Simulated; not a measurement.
Defect: Te vacancy in BeTe (F-43m), charge state +2. Calculation: PBE, PAW (plane waves to 420 eV).

64-site cell at the relaxed PBE lattice, the Γ point alone, smearing 0.01 eV, spin-restricted, no finite-size correction. No zero-point or tunnelling terms. Spin-orbit coupling is left out. The charge state is imposed; whether it is stable for some Fermi level was not computed. Forms of the defect that were not tried may lie lower.

Barriers: single points on a 2×2×2 k-point mesh shifted by half a step at the bands' geometries (they differ from the bands' own by up to 0.32 eV, and are uncertain by about as much).

Relaxed starting cell (atoms counted from 1):

```xyz
63
Lattice="11.3258 0.0000 0.0000 0.0000 11.3258 0.0000 0.0000 0.0000 11.3258" Properties=species:S:1:pos:R:3 pbc="T T T"
Be    -0.3306    -0.3271    -0.3192
Be     0.0036     0.0077     5.7016
Be     0.0037     5.6934     0.0152
Be    -0.0188     5.6828     5.6907
Be     5.6896     0.0076     0.0152
Be     5.6787    -0.0147     5.6901
Be     5.6789     5.6824    -0.0074
Be     5.6632     5.6671     5.6747
Te     1.4125     1.4164     7.0870
Te     1.4124     7.0795     1.4239
Te     1.4124     7.0793     7.0872
Te     7.0754     1.4165     1.4238
Te     7.0754     1.4162     7.0871
Te     7.0751     7.0796     1.4236
Te     7.0754     7.0792     7.0866
Be    -0.3305     3.1599     3.1679
Be     0.0039     2.8254     8.4727
Be     0.0035     8.4650     2.8331
Be    -0.0188     8.4758     8.4835
Be     5.6896     2.8250     2.8329
Be     5.6790     2.8473     8.4837
Be     5.6784     8.4764     2.8545
Be     5.6633     8.4912     8.4987
Te     1.4380     4.2648     4.2722
Te     1.3871     4.2643     9.9021
Te     1.3869     9.8942     4.2723
Te     1.4381     9.8941     9.9017
Te     7.0734     4.2498     4.2574
Te     7.0781     4.2496     9.9165
Te     7.0774     9.9089     4.2572
Te     7.0731     9.9086     9.9164
Be     3.1553    -0.3266     3.1671
Be     2.8215     0.0074     8.4726
Be     2.8214     5.6940     2.8326
Be     2.8434     5.6826     8.4836
Be     8.4611     0.0079     2.8326
Be     8.4720    -0.0146     8.4838
Be     8.4716     5.6829     2.8545
Be     8.4877     5.6672     8.4989
Te     4.2600     1.4421     4.2721
Te     4.2605     1.3907     9.9019
Te     4.2460     7.0775     4.2574
Te     4.2461     7.0813     9.9162
Te     9.8905     1.3908     4.2720
Te     9.8906     1.4419     9.9022
Te     9.9045     7.0813     4.2575
Te     9.9051     7.0769     9.9163
Be     3.1558     3.1596    -0.3189
Be     2.8210     2.8253     5.7016
Be     2.8214     8.4649     0.0149
Be     2.8437     8.4759     5.6905
Be     8.4617     2.8251     0.0156
Be     8.4721     2.8470     5.6904
Be     8.4721     8.4757    -0.0074
Be     8.4873     8.4916     5.6747
Te     4.2605     4.2644     1.4497
Te     4.2460     4.2497     7.0850
Te     4.2599     9.8947     1.3982
Te     4.2460     9.9087     7.0890
Te     9.8905     4.2645     1.3989
Te     9.9048     4.2497     7.0892
Te     9.8903     9.8942     1.4496
Te     9.9046     9.9088     7.0850
```
Cell charge +2.

End state 1 differs by these moves (Å; atoms that move under 0.08 Å are left out):

```json
[
 {"atom": "1", "element": "Be", "Δx": "0.33", "Δy": "0.30", "Δz": "0.32"},
 {"atom": "3", "element": "Be", "Δx": "-0.33", "Δy": "0.30", "Δz": "0.32"},
 {"atom": "16", "element": "Be", "Δx": "0.33", "Δy": "-0.32", "Δz": "-0.30"},
 {"atom": "17", "element": "Be", "Δx": "-0.33", "Δy": "-0.32", "Δz": "-0.30"},
 {"atom": "25", "element": "Te", "Δx": "0.00", "Δy": "-2.87", "Δz": "2.87"},
 {"atom": "32", "element": "Be", "Δx": "-0.31", "Δy": "0.31", "Δz": "-0.31"},
 {"atom": "35", "element": "Be", "Δx": "0.31", "Δy": "0.31", "Δz": "-0.31"},
 {"atom": "48", "element": "Be", "Δx": "0.00", "Δy": "-0.66", "Δz": "0.66"}
]
```

**Question.** Estimate the forward and backward barriers to end state 1 that PBE, PAW returns for this input.

**Answer.** forward 2.17 eV, backward 2.17 eV; at the saddle point atom 25 has neighbours Be at 2.29, Be at 2.90, Be at 2.96 Å. The saddle point's order was not checked.
